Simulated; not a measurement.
Alloy series in GaAs

Take GaAs in the zinc blende structure (space group F-43m, No. 216; a = 5.659 Å) as the base.

The other end (x = 1) is InAs in the zinc blende structure (space group F-43m, No. 216): 28.20 Å³/atom, gap zero.

In replaces a fraction x of Ga; each row is one arrangement (x, atoms in the cell, starting space group or random), fully relaxed.

Level of theory: Kohn–Sham DFT with the PBEsol functional, run with PAW and 420 eV plane waves, spin-orbit coupling left out.

Notes on the quantities. mixing energy: to 0.01 eV only: unlike meshes or grids.

```
case                           band gap  mixing energy  volume per atom
-----------------------------  --------  -------------  ---------------
base                            0.42 eV              –         22.65 Å³
x(In) = 0.25, 8 atoms, P-4m2    0.08 eV  +0.01 eV/atom         23.98 Å³
x(In) = 0.333, 6 atoms, I-4m2      zero  +0.02 eV/atom         24.43 Å³
x(In) = 0.333, 6 atoms, P3m1       zero  +0.03 eV/atom         24.48 Å³
x(In) = 0.5, 4 atoms, P-4m2        zero  +0.02 eV/atom         25.34 Å³
x(In) = 0.75, 8 atoms, Amm2        zero  +0.02 eV/atom         26.78 Å³
```

These are small ordered cells, not random alloys; other orderings at the same x differ. Stability against distortions was not tested. All final runs are without spin polarisation. Gaps under 0.05 eV, about the width of the smearing, are given as zero. The zero or small gaps of InAs and of all the mixed cells come from PBEsol, which underestimates gaps: real InAs is a semiconductor.
